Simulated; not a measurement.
Starting geometry of a relaxation of a model of amorphous Ge-Sb-Te (Ge₁₀Sb₁₀Te₂₅), as a machine-learned potential (CHGNet) left it. It is a model cell: composition and starting density were chosen by hand, and all elements were melted together.

```yaml
crystal:
  lattice:
    - [11.46895, 0.00000, 0.00000]
    - [0.00000, 11.46895, 0.00000]
    - [0.00000, 0.00000, 11.46895]
  atoms:
    - { symbol: Ge, position: [0.16677, 0.60246, 0.40575] }
    - { symbol: Ge, position: [0.99058, 0.28230, 0.02027] }
    - { symbol: Ge, position: [0.63954, 0.86366, 0.50769] }
    - { symbol: Ge, position: [0.54147, 0.51843, 0.47441] }
    - { symbol: Ge, position: [0.78598, 0.63816, 0.74445] }
    - { symbol: Ge, position: [0.11194, 0.64810, 0.93970] }
    - { symbol: Ge, position: [0.16398, 0.56461, 0.14678] }
    - { symbol: Ge, position: [0.23394, 0.03069, 0.95301] }
    - { symbol: Ge, position: [0.98570, 0.95638, 0.43091] }
    - { symbol: Ge, position: [0.79690, 0.52049, 0.10346] }
    - { symbol: Sb, position: [0.42700, 0.17806, 0.57821] }
    - { symbol: Sb, position: [0.95834, 0.80983, 0.03757] }
    - { symbol: Sb, position: [0.77653, 0.22140, 0.44605] }
    - { symbol: Sb, position: [0.64465, 0.18392, 0.12954] }
    - { symbol: Sb, position: [0.70376, 0.30574, 0.77427] }
    - { symbol: Sb, position: [0.49505, 0.83445, 0.86068] }
    - { symbol: Sb, position: [0.28511, 0.12275, 0.26423] }
    - { symbol: Sb, position: [0.29813, 0.36018, 0.16311] }
    - { symbol: Sb, position: [0.32573, 0.72836, 0.23381] }
    - { symbol: Sb, position: [0.15661, 0.76751, 0.72184] }
    - { symbol: Te, position: [0.46278, 0.01752, 0.04348] }
    - { symbol: Te, position: [0.23159, 0.27422, 0.93456] }
    - { symbol: Te, position: [0.86450, 0.77651, 0.57064] }
    - { symbol: Te, position: [0.52051, 0.36186, 0.28862] }
    - { symbol: Te, position: [0.50743, 0.70586, 0.64890] }
    - { symbol: Te, position: [0.21105, 0.27027, 0.45108] }
    - { symbol: Te, position: [0.47253, 0.39624, 0.69040] }
    - { symbol: Te, position: [0.77966, 0.46235, 0.56393] }
    - { symbol: Te, position: [0.36073, 0.64296, 0.99597] }
    - { symbol: Te, position: [0.99696, 0.92892, 0.81548] }
    - { symbol: Te, position: [0.21087, 0.82934, 0.44944] }
    - { symbol: Te, position: [0.09728, 0.98899, 0.15618] }
    - { symbol: Te, position: [0.31144, 0.98615, 0.72406] }
    - { symbol: Te, position: [0.79392, 0.02050, 0.28780] }
    - { symbol: Te, position: [0.71763, 0.73845, 0.97307] }
    - { symbol: Te, position: [0.94600, 0.48658, 0.88150] }
    - { symbol: Te, position: [0.89923, 0.33502, 0.23334] }
    - { symbol: Te, position: [0.66664, 0.07715, 0.64971] }
    - { symbol: Te, position: [0.61475, 0.40306, 0.99452] }
    - { symbol: Te, position: [0.56665, 0.70419, 0.31434] }
    - { symbol: Te, position: [0.16083, 0.53226, 0.62559] }
    - { symbol: Te, position: [0.82315, 0.13409, 0.94107] }
    - { symbol: Te, position: [0.48123, 0.01108, 0.38745] }
    - { symbol: Te, position: [0.99044, 0.15351, 0.56542] }
    - { symbol: Te, position: [0.96008, 0.65293, 0.25316] }
```

Level of theory: PBE, scalar-relativistic without spin-orbit coupling, PAW (unnamed code default set, large-core Te) (plane waves to 420 eV). Sampling: one k-point at (1/4, 1/4, 1/4); Fermi-Dirac width 0.05 eV; no spin polarisation. One k-point is coarse where levels lie close to the Fermi energy, as here: forces can move by some tenths of an eV/Å on a denser mesh. The cell may change its shape at fixed volume.

Cut-offs for bonds: Ge-Ge 2.74 Å, Ge-Sb 3.06 Å, Ge-Te 3.18 Å, Sb-Sb 3.20 Å, Sb-Te 3.42 Å, Te-Te 3.31 Å.

What does the relaxation do?

The energy falls by 140 meV/atom in 25 steps, and the largest force component goes from 0.88 to 0.018 eV/Å. The run converged. Stress components of up to 0.1 GPa stay. Mean coordination at one set of cut-offs (metal atoms count anions alone where O, N, F or Cl are present): Ge 4.50 to 3.90, Sb 4.80 to 4.60, Te 3.24 to 3.16.

How do the atoms move (Å, apart from the cell's own change and a common shift)?


```tsv
atom	dx	dy	dz
Te41	-1.42	0.15	0.12
Ge9	0.77	-0.53	-0.79
Ge3	-0.36	-1.04	-0.52
Te29	0.40	0.99	-0.51
Te43	0.74	-0.50	-0.76
Te21	0.31	1.07	-0.23
Te40	-0.27	-1.03	-0.21
Te24	0.13	-0.78	0.70
Te28	-0.35	-0.61	0.74
Sb14	0.71	0.72	-0.06
Sb16	0.28	0.85	-0.28
Te27	-0.77	-0.52	0.04
Sb15	-0.76	-0.35	0.36
Te23	-0.44	-0.60	-0.44
Te44	0.50	-0.55	-0.38
Te26	-0.71	0.39	-0.08
Ge4	-0.12	-0.56	0.57
Sb18	0.35	0.11	-0.72
Te36	-0.26	0.08	0.67
Ge8	0.44	0.53	-0.12
Te22	-0.49	0.30	-0.40
Te37	-0.40	0.10	0.56
Te39	-0.15	0.65	0.15
Ge2	0.32	0.12	0.57
Sb17	0.12	0.64	0.13
Sb20	0.05	-0.47	0.45
Ge10	-0.18	0.58	0.17
Te42	0.47	0.39	0.01
Te32	0.46	0.39	0.10
Te35	0.10	0.54	0.25
Sb12	-0.08	0.57	-0.19
Sb19	0.27	0.41	-0.34
Te31	0.34	-0.42	0.25
Sb11	0.24	-0.39	-0.36
Te34	-0.28	-0.48	-0.14
Sb13	0.17	-0.53	0.08
Ge1	-0.10	-0.41	0.35
Te45	0.52	0.05	0.14
Ge6	-0.41	0.06	0.32
Ge7	0.42	0.30	0.02
Ge5	-0.47	-0.01	-0.02
Te38	-0.11	-0.35	0.11
Te30	0.01	-0.04	-0.35
Te33	-0.09	0.21	-0.11
Te25	0.09	-0.05	0.14
```
